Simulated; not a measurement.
BiVO4 (I4₁/amd, No. 141, 12 atoms in the cell; start mp-545850; the zircon-type phase, known as the mineral dreyerite; BiVO4 also has scheelite-type phases) was calculated with r²SCAN (PAW).

Numerical settings: plane-wave cutoff 560 eV, 8×8×8 k mesh, Fermi–Dirac smearing 0.01 eV, no spin polarisation, scalar-relativistic PAW data made under PBE.

Cell (relaxed at this level):

```xyz
12
Lattice="-3.6519 3.6519 3.2201 3.6519 -3.6519 3.2201 3.6519 3.6519 -3.2201" Properties=species:S:1:pos:R:3 pbc="T T T"
V      3.6519     0.0000     1.6101
V      0.0000     0.0000     3.2201
Bi     0.0000     0.0000     0.0000
Bi     0.0000     3.6519     1.6101
O      2.3300     3.6519     1.0887
O      3.6519    -1.3219     2.6987
O      1.3219     0.0000     4.3088
O      3.6519     1.3219     2.6987
O      2.3300     0.0000     0.5214
O      0.0000     1.3219     2.1315
O      4.9737     0.0000     0.5214
O      3.6519     2.3300    -1.0887
```

Question: Estimate the band gap and Γ–Γ gap that the calculation returns.

Answer: 
band gap: 2.93 eV (on the SCF k mesh)
Γ–Γ gap: 3.89 eV

Note: the relaxation could not lower the start's symmetry, so the cell can be a saddle point above a distorted one.

Spin–orbit coupling is not included; with these elements it can move the gap by several tenths of an eV or more.

Computed values are for the static lattice.

A start named mp-… is a Materials Project structure.

The program is a first-principles code.
